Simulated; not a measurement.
**How the lattice parameter a of CsCl-type TiRu moves with the method**

Problem. Put these levels in order of the lattice parameter a that they give for CsCl-type TiRu, smallest first: LDA, PBE, PBEsol.

Solution. LDA (3.021 Å), PBEsol (3.046 Å), PBE (3.081 Å)

The program's density-functional and Hartree–Fock values are scalar-relativistic unless marked +SOC, with PAW data made under PBE.
